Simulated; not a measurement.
Consider interstitial H in RbAlF4 (P4/mbm), charge state +1. The step: a concerted move, in which H travels most; the atom moves 2.55 Å along (-0.25, -0.25, 0.27) of the unit cell; the moving atom starts with neighbours 2 F at 1.15, F at 2.19 Å and ends with F at 1.05, F at 1.26 Å. A PBE band (plane-wave PAW, the Γ point alone, 96 host sites, 52 SCF runs with any check of the saddle's order, static, no finite-size correction) gives a forward barrier of 0.89 eV. The saddle point's order was not checked. The charge state is imposed; whether it is stable for some Fermi level was not computed. Sites that were not tried may lie lower.

Single points at the band's start and saddle point can refine it. Rough cost of one point, in units of the band's mean SCF on the same machine:

```tsv
Level	Cost of one point
PBE, a 2×2×2 k-point mesh shifted by half a step	about 8
r2SCAN at 500 eV, the Γ point alone	about 3
```

Question: Which of these move the barrier by more than 0.1 eV, and how far does each move it?

Answer: Not one does. PBE, a 2×2×2 k-point mesh shifted by half a step: 0.00 eV; r2SCAN at 500 eV, the Γ point alone: -0.03 eV. Each functional is compared with PBE at the same k-points.

The program is a quantum-chemistry and plane-wave code.
